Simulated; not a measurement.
Base system: HgS (space group P3_221, No. 154; a = 4.140 Å, c = 9.409 Å; made of chains). Axes: x lies along a and z along c of the hexagonal cell.

Computed with PBEsol (PAW; 420 eV plane waves; without spin-orbit coupling), earlier PAW set.

Strains are applied to the cell and any free atomic positions relax; under biaxial strain the out-of-plane vector relaxes too.

One change was made to it. Results:

| quantity | base | after |
|---|---|---|
| band gap | 1.23 eV | 1.29 eV |
| gap character | indirect, k = (0, 0.111, 1/4) in the run's primitive reciprocal basis → Γ | indirect, k = (0, 0.111, -1/4) in the run's primitive reciprocal basis → Γ |
| electron mass | 0.40 mₑ along c, 1.4 mₑ across (at Γ) | 0.41 mₑ out of plane, 1.4 mₑ in plane (at Γ) |

Q: Name the change that was made.
A) biaxial strain +4.78 %, plane normal [001], relaxed out of plane
B) isotropic strain +4.10 %
C) biaxial strain +0.80 %, plane normal [001], relaxed out of plane

A: C, biaxial strain +0.80 %, plane normal [001], relaxed out of plane. For comparison, the band gap in the other runs: biaxial strain +4.78 %, plane normal [001], relaxed out of plane gives 1.58 eV; isotropic strain +4.10 % gives 1.68 eV.

Spin-orbit coupling, missing from the scalar runs, can matter with Hg. Effective masses come from finite differences of ±0.01 Å⁻¹. Whether these cells are dynamically stable was not tested. No dispersion term is included in the PBEsol runs.
